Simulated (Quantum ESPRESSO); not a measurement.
Input and output of a self-consistent single point for LaMg₆Zn (Amm2, 8 atoms in the cell) (Quantum ESPRESSO).

Level of theory: PBEsol, SSSP 1.1.2 efficiency (PBE) pseudopotentials (plane waves; Quantum ESPRESSO 7.5).

```
CELL_PARAMETERS angstrom
      5.07195     0.00000     0.00000
      0.00000     3.36086     5.79256
      0.00000    -3.36086     5.79256
ATOMIC_POSITIONS crystal
  La 0.50000 0.67387 0.67387
  Mg 0.00000 0.31025 0.84187
  Mg 0.00000 0.84187 0.31025
  Mg 0.00000 0.33176 0.33176
  Mg 0.50000 0.16112 0.68048
  Mg 0.50000 0.68048 0.16112
  Mg 0.50000 0.16328 0.16328
  Zn 0.00000 0.83739 0.83739
```

Reference input (self-consistent single point, DFT, PBEsol, plane waves, SSSP 1.1.2 efficiency (PBE) pseudopotentials): ecutwfc = 50 Ry; ecutrho = 400 Ry; occupations = smearing; smearing = fd; degauss = 0.0073499 Ry; input_dft = pbesol; potentials = {La: La.GGA-PBE-paw-v1.0.UPF, Mg: Mg.pbe-n-kjpaw_psl.0.3.0.UPF, Zn: Zn_pbe_v1.uspp.F.UPF}; K_POINTS = automatic 4 3 3 1 1 1; conv_thr = 1e-10 Ry. This run's input differs from it in these lines:

```diff
@@ -14,5 +14,3 @@
    ecutrho = 400
-   occupations = 'smearing'
-   smearing = 'fd'
-   degauss = 0.0073499
+   occupations = 'tetrahedra_opt'
    input_dft = 'pbesol'
```

The program printed (abridged):

```
     Self-consistent Calculation

     iteration #  1     ecut=    50.00 Ry     beta= 0.70

     total energy              =   -1108.81497070 Ry
     estimated scf accuracy    <       0.74577833 Ry

     iteration #  2     ecut=    50.00 Ry     beta= 0.70

     total energy              =   -1109.10713068 Ry
     estimated scf accuracy    <       2.39975180 Ry

     iteration #  3     ecut=    50.00 Ry     beta= 0.70

     total energy              =   -1109.32742368 Ry
     estimated scf accuracy    <       0.17886903 Ry

   [... 11 blocks of this kind left out ...]

     iteration # 15     ecut=    50.00 Ry     beta= 0.70

     total energy              =   -1109.35422480 Ry
     estimated scf accuracy    <          7.7E-10 Ry

     iteration # 16     ecut=    50.00 Ry     beta= 0.70
     End of self-consistent calculation

     the Fermi energy is     5.3357 ev

!    total energy              =   -1109.35422480 Ry
     estimated scf accuracy    <          6.4E-12 Ry

     convergence has been achieved in  16 iterations

     Forces acting on atoms (cartesian axes, Ry/au):

     atom    1 type  1   force =     0.00000000    0.00000000    0.00440872
     atom    2 type  2   force =     0.00000000   -0.00067925   -0.00153669
     atom    3 type  2   force =     0.00000000    0.00067925   -0.00153669
     atom    4 type  2   force =     0.00000000    0.00000000   -0.00220817
     atom    5 type  2   force =     0.00000000   -0.00080999   -0.00071768
     atom    6 type  2   force =     0.00000000    0.00080999   -0.00071768
     atom    7 type  2   force =     0.00000000    0.00000000    0.00189780
   [... lines left out ...]

     Total force =     0.006006     Total SCF correction =     0.000005

          total   stress  (Ry/bohr**3)                   (kbar)     P=      -13.46
  -0.00012015   0.00000000   0.00000000          -17.67        0.00        0.00
   0.00000000  -0.00007416   0.00000000            0.00      -10.91        0.00
   0.00000000   0.00000000  -0.00008015            0.00        0.00      -11.79

   JOB DONE.
```

The run converged in 16 iterations. Against the reference run the printed total energy rises by 15.8 meV/atom (the reference's is a free energy that includes the entropy term of its Fermi–Dirac smearing, which the tetrahedron run lacks, so this isn't a change in stability), the pressure moves little (-1.33 to -1.35 GPa) and the largest force goes from 0.106 to 0.113 eV/Å. Forces on other atoms change more on this coarse k-mesh, and the program warns that forces and stresses with tetrahedra are not recommended. The full log also holds: “c_bands:  4 eigenvalues not converged”. The full log also holds: “c_bands:  2 eigenvalues not converged”.

The starting cell comes from a database of computed structures (which also holds hypothetical and non-ambient phases and stackings), without a prior relaxation at this level.

Cost on one core of a shared machine: roughly 10 min.
